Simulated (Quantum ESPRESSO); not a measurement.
Output of a Quantum ESPRESSO run (abridged):

```
     G-vector sticks info
     --------------------
     sticks:   dense  smooth     PW     G-vecs:    dense   smooth      PW
     Sum        6411    6411   1685               324385   324385   44115

     bravais-lattice index     =            3
     lattice parameter (alat)  =      18.3045  a.u.
     unit-cell volume          =    3066.4834 (a.u.)^3
     number of atoms/cell      =           38
     number of atomic types    =            3
     number of electrons       =       282.00
     number of Kohn-Sham states=          169
     kinetic-energy cutoff     =      85.0000  Ry
     charge density cutoff     =     340.0000  Ry
     scf convergence threshold =      1.0E-10
     mixing beta               =       0.7000
     number of iterations used =            8  plain     mixing
     Exchange-correlation= PBESOL
                           (   1   4  10   8   0   0   0)

     crystal axes: (cart. coord. in units of alat)
               a(1) = (   0.500000   0.500000   0.500000 )
               a(2) = (  -0.500000   0.500000   0.500000 )
               a(3) = (  -0.500000  -0.500000   0.500000 )

     reciprocal axes: (cart. coord. in units 2 pi/alat)
               b(1) = (  1.000000  0.000000  1.000000 )
               b(2) = ( -1.000000  1.000000  0.000000 )
               b(3) = (  0.000000 -1.000000  1.000000 )

     ./B.upf
     Pseudo is Norm-conserving + core correction, Zval =  3.0
     Using radial grid of 1534 points,  4 beta functions with:

     ./Bi.upf
     Pseudo is Norm-conserving + core correction, Zval = 15.0
     Using radial grid of 1474 points,  8 beta functions with:

     ./O.upf
     Pseudo is Norm-conserving + core correction, Zval =  6.0
     Using radial grid of  936 points,  5 beta functions with:

     atomic species   valence    mass     pseudopotential
     B                 3.00    10.81000     B ( 1.00)
     Bi               15.00   208.98040     Bi( 1.00)
   [... lines left out ...]
         4        B      tau(   4) = ( -0.1250000  0.8750000 -0.7500000  )
         5        B      tau(   5) = (  0.1250000  0.2500000  0.3750000  )
         6        B      tau(   6) = ( -0.6250000  0.7500000  0.1250000  )
   [... 27 lines left out ...]
        34        O      tau(  34) = ( -0.5728000  0.6547600 -0.3149000  )
        35        O      tau(  35) = (  0.6851000  0.1547600  0.4272000  )
        36        O      tau(  36) = ( -0.3398600  0.7579000 -0.1851000  )
        37        O      tau(  37) = (  0.0819600  0.3452400 -0.1601400  )
        38        O      tau(  38) = (  0.0728000  0.7421000 -0.5819600  )

     number of k points=     4  Methfessel-Paxton smearing, width (Ry)=  0.0147
                       cart. coord. in units 2pi/alat
        k(    1) = (   0.0000000   0.0000000   0.0000000), wk =   0.0740741
        k(    2) = (   0.0000000  -0.3333333   0.3333333), wk =   0.8888889
        k(    3) = (  -0.3333333   0.6666667  -0.3333333), wk =   0.5925926
        k(    4) = (   0.0000000   0.0000000   0.6666667), wk =   0.4444444

     Dense  grid:   324385 G-vectors     FFT dimensions: (  96,  96,  96)

     Initial potential from superposition of free atoms

     starting charge     281.9923, renormalised to     282.0000
     Self-consistent Calculation

     iteration #  1     ecut=    85.00 Ry     beta= 0.70
     Davidson diagonalization with overlap

---- Real-time Memory Report at c_bands before calling an iterative solver
          1223 MiB given to the printing process from OS
          1086 MiB allocation reported by mallinfo(arena+hblkhd)
------------------
     ethr =  1.00E-02,  avg # of iterations =  3.5

     total energy              =   -2129.59626561 Ry
     estimated scf accuracy    <       9.10227557 Ry

     iteration #  2     ecut=    85.00 Ry     beta= 0.70
     Davidson diagonalization with overlap

---- Real-time Memory Report at c_bands before calling an iterative solver
          1512 MiB given to the printing process from OS
          1196 MiB allocation reported by mallinfo(arena+hblkhd)
------------------
     ethr =  3.23E-03,  avg # of iterations =  4.8

     total energy              =   -2131.64509425 Ry
     estimated scf accuracy    <      11.32357987 Ry

     iteration #  3     ecut=    85.00 Ry     beta= 0.70
   [... lines left out ...]
------------------
     ethr =  3.23E-03,  avg # of iterations =  2.0

     total energy              =   -2133.86649913 Ry
     estimated scf accuracy    <       0.10514139 Ry

   [... 8 blocks of this kind left out ...]

     iteration # 12     ecut=    85.00 Ry     beta= 0.70
     Davidson diagonalization with overlap

---- Real-time Memory Report at c_bands before calling an iterative solver
          1700 MiB given to the printing process from OS
          1275 MiB allocation reported by mallinfo(arena+hblkhd)
------------------
     ethr =  5.73E-12,  avg # of iterations =  3.2

     total energy              =   -2133.90920773 Ry
     estimated scf accuracy    <          1.5E-10 Ry

     iteration # 13     ecut=    85.00 Ry     beta= 0.70
     Davidson diagonalization with overlap

---- Real-time Memory Report at c_bands before calling an iterative solver
          1700 MiB given to the printing process from OS
          1275 MiB allocation reported by mallinfo(arena+hblkhd)
------------------
     ethr =  1.00E-13,  avg # of iterations =  4.0
     End of self-consistent calculation

          k = 0.0000 0.0000 0.0000 ( 40479 PWs)   bands (ev):

   -13.5108 -13.5108 -13.5108 -13.4513 -13.4513 -13.4513 -13.4146 -13.4146
   -13.3730 -13.3730 -13.3686 -13.3686 -13.3686 -13.3530 -13.3530 -13.3530
   -13.2623 -13.2546 -13.2546 -13.2546 -13.2442 -13.2410 -13.2410 -13.2354
   [... 19 lines left out ...]

     occupation numbers
     1.0000   1.0000   1.0000   1.0000   1.0000   1.0000   1.0000   1.0000
     1.0000   1.0000   1.0000   1.0000   1.0000   1.0000   1.0000   1.0000
     1.0000   1.0000   1.0000   1.0000   1.0000   1.0000   1.0000   1.0000
   [... 19 lines left out ...]

          k = 0.0000-0.3333 0.3333 ( 40542 PWs)   bands (ev):

   -13.5236 -13.5145 -13.4877 -13.4587 -13.4527 -13.4410 -13.4193 -13.4104
   -13.3897 -13.3894 -13.3754 -13.3678 -13.3623 -13.3573 -13.3376 -13.3369
   -13.2613 -13.2603 -13.2564 -13.2496 -13.2472 -13.2415 -13.2410 -13.2390
   [... 19 lines left out ...]

     occupation numbers
     1.0000   1.0000   1.0000   1.0000   1.0000   1.0000   1.0000   1.0000
     1.0000   1.0000   1.0000   1.0000   1.0000   1.0000   1.0000   1.0000
     1.0000   1.0000   1.0000   1.0000   1.0000   1.0000   1.0000   1.0000
   [... 19 lines left out ...]

   [... 2 blocks of this kind left out ...]

     the Fermi energy is     8.4936 ev

!    total energy              =   -2133.90920773 Ry
     estimated scf accuracy    <          2.0E-11 Ry
     smearing contrib. (-TS)   =       0.00253714 Ry
     internal energy E=F+TS    =   -2133.91174487 Ry

     The total energy is F=E-TS. E is the sum of the following terms:
     one-electron contribution =    -525.52074366 Ry
     hartree contribution      =     455.25964927 Ry
     xc contribution           =    -553.24532562 Ry
     ewald contribution        =   -1510.40532486 Ry

     convergence has been achieved in  13 iterations

     Forces acting on atoms (cartesian axes, Ry/au):

     atom    1 type  1   force =     0.00000000   -0.00000000    0.00000000
     atom    2 type  1   force =     0.00000000   -0.00000000    0.00000000
     atom    3 type  1   force =     0.00000000    0.00000000    0.00000000
     atom    4 type  1   force =     0.00000000   -0.00000000    0.00000000
     atom    5 type  1   force =     0.00000000    0.00000000   -0.00000000
     atom    6 type  1   force =     0.00000000   -0.00000000    0.00000000
   [... 27 lines left out ...]
     atom   34 type  3   force =    -0.01002485   -0.00285820   -0.01308570
     atom   35 type  3   force =     0.00285820    0.01002485   -0.01308570
     atom   36 type  3   force =    -0.01002485    0.00285820    0.01308570
     atom   37 type  3   force =    -0.00285820   -0.01002485   -0.01308570
     atom   38 type  3   force =     0.01002485   -0.00285820    0.01308570

     Total force =     0.081963     Total SCF correction =     0.000014

          total   stress  (Ry/bohr**3)                   (kbar)     P=       -2.11
  -0.00001437  -0.00000000   0.00000000           -2.11       -0.00        0.00
  -0.00000000  -0.00001437  -0.00000000           -0.00       -2.11       -0.00
   0.00000000  -0.00000000  -0.00001437            0.00       -0.00       -2.11

   JOB DONE.
```

**Question.** What input produced this log?

**Answer.** Other spellings and defaults could give the same log, and not every line can be read from it. The input that was run (DFT, PBEsol, plane waves, PseudoDojo standard norm-conserving (PBESOL) pseudopotentials):

```fortran
&CONTROL
  calculation = 'scf'
  prefix = 'bi4(bo4)3'
  outdir = './tmp/'
  pseudo_dir = './'
  verbosity = 'high'
  tprnfor = .true.
  tstress = .true.
/
&SYSTEM
  ibrav = 3
  A = 9.68630200
  nat = 38
  ntyp = 3
  ecutwfc = 85
  occupations = 'smearing'
  smearing = 'mp'
  degauss = 0.0147
/
&ELECTRONS
  conv_thr = 1.0d-10
/
ATOMIC_SPECIES
B     10.8100  B.upf
Bi   208.9804  Bi.upf
O     15.9990  O.upf
ATOMIC_POSITIONS {angstrom}
B     0.00000000    3.63236325    2.42157550
B     0.00000000    1.21078775    7.26472650
B    -3.63236325    2.42157550    0.00000000
B    -1.21078775    7.26472650    0.00000000
B    -2.42157550    0.00000000    3.63236325
B    -7.26472650    0.00000000    1.21078775
Bi    1.70178640    6.54493740    1.70178640
Bi    0.71978910    0.71978910    4.12336190
Bi   -6.54493740    1.70178640   -1.70178640
Bi   -0.71978910    0.71978910    0.71978910
Bi   -3.14136460    3.14136460    3.14136460
Bi   -4.12336190   -0.71978910    0.71978910
Bi   -1.70178640   -1.70178640    6.54493740
Bi   -0.71978910    4.12336190   -0.71978910
O     2.84457631    3.54973909    5.34267359
O    -2.92109809    3.71498741    5.26615181
O    -2.84457631    3.54973909   -0.49952259
O    -1.92205291   -1.12816359    4.42015019
O    -1.99857469    6.13656291   -0.49952259
O    -2.92109809    1.12816359    4.42015019
O    -2.84457631    1.29341191    0.49952259
O    -6.76520391    1.12816359    0.42300081
O    -3.54973909    5.34267359   -2.84457631
O    -3.71498741    5.26615181    2.92109809
O    -3.54973909   -0.49952259    2.84457631
O     1.12816359    4.42015019    1.92205291
O    -6.13656291   -0.49952259    1.99857469
O    -1.12816359    4.42015019    2.92109809
O    -1.29341191    0.49952259    2.84457631
O    -1.12816359    0.42300081    6.76520391
O    -5.34267359   -2.84457631    3.54973909
O    -5.26615181    2.92109809    3.71498741
O     0.49952259    2.84457631    3.54973909
O    -4.42015019    1.92205291   -1.12816359
O     0.49952259    1.99857469    6.13656291
O    -4.42015019    2.92109809    1.12816359
O    -0.49952259    2.84457631    1.29341191
O    -0.42300081    6.76520391    1.12816359
K_POINTS {automatic}
3 3 3  0 0 0
```

The starting cell comes from a database of computed structures (which also holds hypothetical and non-ambient phases and stackings), without a prior relaxation at this level. Its lattice was rescaled by a random factor within 2.5 % of one. The run gives no clean gap (levels at the Fermi energy touch, overlap or are partly filled at this smearing), which alone does not show that the compound is a metal.
